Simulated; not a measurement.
A structure of (CsPbCl3)4/(CsPbBr3)4 cubic perovskite (001) superlattice on CsPbBr3 -3.0% (CsPbCl3 and CsPbBr3 held in this type, which need not be the stable form; untilted, as the cell's symmetry holds it, where a distortion can lie lower) off equilibrium:

```xyz
40
Lattice="5.8200 0.0000 0.0000 0.0000 5.8200 0.0000 0.0000 0.0000 47.1720" Properties=species:S:1:pos:R:3 pbc="T T T"
Cs     0.0000     0.0000     0.0000
Cl     2.9100     2.9100     0.0000
Pb     2.9100     2.9100     2.8335
Cl     2.9100     0.0000     2.8335
Cl     0.0000     2.9100     2.8335
Cs     0.0000     0.0000     5.6670
Cl     2.9100     2.9100     5.6670
Pb     2.9100     2.9100     8.5005
Cl     2.9100     0.0000     8.5005
Cl     0.0000     2.9100     8.5005
Cs     0.0000     0.0000    11.3340
Cl     2.9100     2.9100    11.3340
Pb     2.9100     2.9100    14.1675
Cl     2.9100     0.0000    14.1675
Cl     0.0000     2.9100    14.1675
Cs     0.0000     0.0000    17.0010
Cl     2.9100     2.9100    17.0010
Pb     2.9100     2.9100    19.8345
Cl     2.9100     0.0000    19.8345
Cl     0.0000     2.9100    19.8345
Cs     0.0000     0.0000    22.7828
Br     2.9100     2.9100    22.7828
Pb     2.9100     2.9100    25.8457
Br     2.9100     0.0000    25.8457
Br     0.0000     2.9100    25.8457
Cs     0.0000     0.0000    28.9088
Br     2.9100     2.9100    28.9088
Pb     2.9100     2.9100    31.9718
Br     2.9100     0.0000    31.9718
Br     0.0000     2.9100    31.9718
Cs     0.0000     0.0000    35.0348
Br     2.9100     2.9100    35.0348
Pb     2.9100     2.9100    38.0977
Br     2.9100     0.0000    38.0977
Br     0.0000     2.9100    38.0977
Cs     0.0000     0.0000    41.1608
Br     2.9100     2.9100    41.1608
Pb     2.9100     2.9100    44.2238
Br     2.9100     0.0000    44.2238
Br     0.0000     2.9100    44.2238
```

Method: PBE (plane waves to 420 eV, PAW). Scalar-relativistic, without spin–orbit coupling. Its k-point mesh 4×4×1, Fermi–Dirac width 0.01 eV.

Q: What forces act on the atoms (eV/Å, in the order given), and what is the pressure?

A: 
```
atom     Fx     Fy      Fz
----  -----  -----  ------
Cs1   0.000  0.000   0.066
Cl2   0.000  0.000  -0.275
Pb3   0.000  0.000  -0.037
Cl4   0.000  0.000   0.000
Cl5   0.000  0.000   0.000
Cs6   0.000  0.000   0.000
Cl7   0.000  0.000   0.004
Pb8   0.000  0.000  -0.003
Cl9   0.000  0.000   0.000
Cl10  0.000  0.000   0.000
Cs11  0.000  0.000   0.000
Cl12  0.000  0.000   0.003
Pb13  0.000  0.000  -0.002
Cl14  0.000  0.000  -0.001
Cl15  0.000  0.000  -0.001
Cs16  0.000  0.000   0.010
Cl17  0.000  0.000   0.019
Pb18  0.000  0.000  -0.111
Cl19  0.000  0.000  -0.004
Cl20  0.000  0.000  -0.004
Cs21  0.000  0.000  -0.057
Br22  0.000  0.000   0.295
Pb23  0.000  0.000   0.021
Br24  0.000  0.000  -0.002
Br25  0.000  0.000  -0.002
Cs26  0.000  0.000   0.000
Br27  0.000  0.000   0.001
Pb28  0.000  0.000  -0.001
Br29  0.000  0.000   0.000
Br30  0.000  0.000   0.000
Cs31  0.000  0.000  -0.001
Br32  0.000  0.000   0.001
Pb33  0.000  0.000  -0.003
Br34  0.000  0.000   0.001
Br35  0.000  0.000   0.001
Cs36  0.000  0.000  -0.008
Br37  0.000  0.000  -0.008
Pb38  0.000  0.000   0.089
Br39  0.000  0.000   0.003
Br40  0.000  0.000   0.003
```

Pressure: 0.40 GPa.
